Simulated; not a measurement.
Consider a 16-atom cell of (Si,Ge,Sn) started in the hexagonal diamond (lonsdaleite) structure, site fractions Si 0.438, Ge 0.312, Sn 0.250, short-range order -0.01 among the nearest mixed sites of the first mixed sublattice (0 is random, a negative value favours unlike neighbours), space group P1 at the end. Its start:

```
CELL_PARAMETERS angstrom
     -4.02317    -0.00838    -6.65049
      4.00592    -0.01898    -6.64007
      4.02379    -7.46682    -0.00912
ATOMIC_POSITIONS crystal
  Sn 0.31444 0.65154 0.16452
  Sn 0.80744 0.15532 0.14867
  Ge 0.29960 0.63023 0.66080
  Si 0.80450 0.12346 0.68420
  Ge 0.72276 0.33480 0.37919
  Si 0.21359 0.86153 0.35990
  Si 0.68961 0.37943 0.80884
  Ge 0.19305 0.87496 0.81446
  Ge 0.90093 0.53408 0.36733
  Ge 0.40427 0.03538 0.37254
  Si 0.86582 0.56268 0.80283
  Si 0.36919 0.06488 0.80430
  Sn 0.08786 0.45130 0.13902
  Sn 0.58647 0.95060 0.14125
  Si 0.11664 0.44506 0.67218
  Si 0.62382 0.94475 0.67997
```

The mixing enthalpy is taken against the end members in the hexagonal diamond (lonsdaleite) type (which need not be the stable form of every end member), relaxed in the same cell and mesh.

Values marked by level come from PBE (plane waves to 420 eV, PAW); PBE with spin-orbit coupling (plane waves to 420 eV, PAW); HSE06 (plane waves to 420 eV, PAW). Geometries and values that name no level are of the first. Values not marked SOC have no spin–orbit coupling. Its k-point mesh 4×4×4, Fermi–Dirac width 0.01 eV. HSE06 ran on meshes of its own (3×3×3); its edges and gaps are taken over the mesh and over extra points off it, mostly where PBE has its edges.

```tsv
end member	weight	volume per atom (Å³)
Si	0.438	20.44
Ge	0.312	23.87
Sn	0.250	36.79
```

### Question
Predict the alloy's volume, bond lengths, mixing enthalpy and gap.

### Answer
| Property | Result |
|---|---|
| volume per atom | 24.92 Å³ |
| Ge–Si bonds (within 1.22 times the sum of covalent radii) | 2.447 Å on average, from 2.417 to 2.486 (9) |
| Ge–Sn bonds (within 1.22 times the sum of covalent radii) | 2.630 Å on average, from 2.618 to 2.657 (7) |
| Si–Si bonds (within 1.22 times the sum of covalent radii) | 2.438 Å on average, from 2.421 to 2.457 (7) |
| Si–Sn bonds (within 1.22 times the sum of covalent radii) | 2.604 Å on average, from 2.568 to 2.628 (5) |
| mixing enthalpy per site of the mixed sublattice | 95 meV |
| departure of the mean lattice parameter from Vegard's line | -0.2 % |
| PBE gap over the mesh and listed points off it | closed or nearly so |
| HSE06 gap (3×3×3 mesh) | 0.07 eV |
| PBE+SOC gap over the mesh and listed points off it | closed or nearly so |
